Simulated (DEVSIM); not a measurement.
Structure: TiN/Al2O3/SiO2/n-Si capacitor, at 300 K.

| layer (left to right) | material | thickness (nm) | Nd (cm⁻³) |
|---|---|---|---|
| 1 | Al2O3 | 3.30 | - |
| 2 | SiO2 | 0.640 | - |
| 3 | Si | 13000 | 2e15 |

Metal gate on the left, work function 4.7 eV. Fixed charge at the semiconductor interface -1.3e10 cm⁻² (in units of +e); interface traps 1e12 cm⁻² eV⁻¹, uniform in energy, neutral level at 0.5 of the gap above the valence band.

Constants are typed, rounded textbook-type inputs, not results; the design itself was drawn at random and stands for no fabricated device. Values at 300 K.

| parameter | Al2O3 | SiO2 | Si |
|---|---|---|---|
| gap (eV) | 6.8 | 9 | 1.124 |
| affinity (eV) | 1.35 | 0.9 | 4.05 |
| permittivity | 9 | 3.9 | 11.7 |
| Nc (cm⁻³) | - | - | 2.86e19 |
| Nv (cm⁻³) | - | - | 3.1e19 |

DEVSIM, 1D Poisson equation in equilibrium, Boltzmann statistics, complete ionisation; no quantum confinement or tunnelling. Metal contacts follow the ideal Schottky-Mott rule: no Fermi-level pinning, no interface dipoles.

Tabulate band edges, carrier densities and field at 0.0 V on the gate.

Energies count from the Fermi level of the right contact; mesh points crowd at the junctions.

```tsv
x (μm)	Ec (eV)	Ev (eV)	n (cm⁻³)	p (cm⁻³)	field (V/cm)
0.000	3.350	-3.450	< 1e2	< 1e2	-31000
0.001223	3.346	-3.454	< 1e2	< 1e2	-31000
0.002518	3.342	-3.458	< 1e2	< 1e2	-31000
0.003532	3.788	-5.212	< 1e2	< 1e2	-73000
0.004582	0.634	-0.490	6.4e8	1.8e11	-15000
0.007281	0.630	-0.494	7.5e8	1.6e11	-15000
0.01402	0.620	-0.504	1.1e9	1.1e11	-15000
0.03960	0.584	-0.540	4.5e9	2.6e10	-14000
0.09472	0.512	-0.612	7.2e10	1.6e9	-12000
0.2247	0.380	-0.744	1.2e13	9800000	-8100
0.5570	0.255	-0.869	1.5e15	78000	-800
1.818	0.247	-0.877	2.0e15	58000	≈ 0
4.535	0.247	-0.877	2.0e15	58000	≈ 0
9.225	0.247	-0.877	2.0e15	58000	≈ 0
11.85	0.247	-0.877	2.0e15	58000	≈ 0
12.54	0.247	-0.877	2.0e15	58000	≈ 0
12.81	0.247	-0.877	2.0e15	58000	≈ 0
12.93	0.247	-0.877	2.0e15	58000	≈ 0
12.98	0.247	-0.877	2.0e15	58000	≈ 0
13.00	0.247	-0.877	2.0e15	58000	≈ 0
13.00	0.247	-0.877	2.0e15	58000	≈ 0
13.00	0.247	-0.877	2.0e15	58000	≈ 0
```
